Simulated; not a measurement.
## The (10-11) surface of corundum in its 1x1 cell (cut with top plane O, bottom plane O), outermost plane spacing 0.36 Å in the ideal cut (in the relaxation 2 Al–O bonds broke)

Level of theory: r2SCAN, at the PBE geometry (plane waves to 500 eV, PAW).

Slab: 30 atoms, Al12O18, 11.5 Å thick at the start; k 6x6x1, smearing 0.025 eV, dipole-corrected; single point; on the structure that PBE left under its start's symmetry; no spin, no spin-orbit, no U.

```yaml
surface energy (mean of both faces): 2.37 J/m²
ionisation potential (bulk valence edge below the top vacuum level): 8.90 eV
electron affinity (the ionisation potential less the bulk band gap): 2.16 eV
gap_of_the_slab_on_its_k_mesh: 4.48 eV
highest_filled_level_below_the_top_vacuum_level: 7.52 eV
cost: roughly 7 core-minutes
```
